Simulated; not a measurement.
## How far PBE-D3(BJ) and r2SCAN+rVV10 part for PbS, isotropic strain −1.83 %

Start from PbS (space group Cmcm, No. 63; a = 4.111 Å, b = 11.626 Å, c = 4.269 Å; a cell from a computed database, its experimental status unchecked; a molecular crystal).

(Cell as relaxed with PBE-D3(BJ).)

Levels (PAW, earlier PAW set): PBE-D3(BJ) (420 eV, no SOC); r2SCAN+rVV10 (500 eV, no spin-orbit coupling).

Each level relaxes its own structure.

| base | PBE-D3(BJ) | r2SCAN+rVV10 |
|---|---|---|
| volume per atom | 25.51 Å³ | 25.81 Å³ |
| band gap | 1.06 eV | 1.34 eV |

Modification: an isotropic linear strain of −1.83 %, atoms relaxed at fixed cell.

```json
[
 {"quantity": "shift of the gap caused by the change", "PBE-D3(BJ)": "-0.15 eV", "r2SCAN+rVV10": "-0.21 eV"},
 {"quantity": "smallest direct gap", "PBE-D3(BJ)": "1.01 eV", "r2SCAN+rVV10": "1.41 eV"},
 {"quantity": "band gap", "PBE-D3(BJ)": "0.91 eV", "r2SCAN+rVV10": "1.14 eV"},
 {"quantity": "pressure (mean of the normal stresses, compression positive)", "PBE-D3(BJ)": "2.84 GPa", "r2SCAN+rVV10": "2.87 GPa"},
 {"quantity": "energy relative to the base (free energy F)", "PBE-D3(BJ)": "+11 meV/atom", "r2SCAN+rVV10": "+12 meV/atom"}
]
```

PBE-D3(BJ)'s shift of the gap caused by the change lies 0.06 eV above r2SCAN+rVV10's; PBE-D3(BJ)'s smallest direct gap lies 0.40 eV below r2SCAN+rVV10's; PBE-D3(BJ)'s band gap lies 0.223 eV below r2SCAN+rVV10's. Neither level is exact; r2SCAN+rVV10 is the comparison here, not a measurement.

Spin-orbit coupling, missing from the scalar runs, can matter with Pb. Stability against distortions was not tested. The D3 term's C6 switches between coordination references near this geometry, which can add small steps to energies. This is not the structure that PbS has at room temperature and ambient pressure.
